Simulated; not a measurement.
**ZnO: response to strain**

Consider ZnO in the wurtzite structure (space group P6_3mc, No. 186; a = 3.2300 Å, c = 5.2144 Å). Axes: x lies along a and z along c of the hexagonal cell.

Strains are applied to the cell and any free atomic positions relax.

The values are results of an electronic-structure code, PBEsol, PAW, cutoff 420 eV, scalar-relativistic without spin-orbit coupling, not measurements.

Candidates:
(a) uniaxial strain ε_xx = +1.20 %
(b) uniaxial strain ε_xx = +1.80 %
(c) uniaxial strain ε_xx = +0.60 %
(d) uniaxial strain ε_xx = +2.40 %
(e) uniaxial strain ε_xx = +3.00 %

Notes on the quantities. energy relative to the base: free energy F.

Task: Order them by energy relative to the base, highest first.

Result: (e) uniaxial strain ε_xx = +3.00 % (+6.6 meV/atom), (d) uniaxial strain ε_xx = +2.40 % (+4.2 meV/atom), (b) uniaxial strain ε_xx = +1.80 % (+2.4 meV/atom), (a) uniaxial strain ε_xx = +1.20 % (+1.1 meV/atom), (c) uniaxial strain ε_xx = +0.60 % (+0.3 meV/atom)

Whether these cells are dynamically stable was not tested.
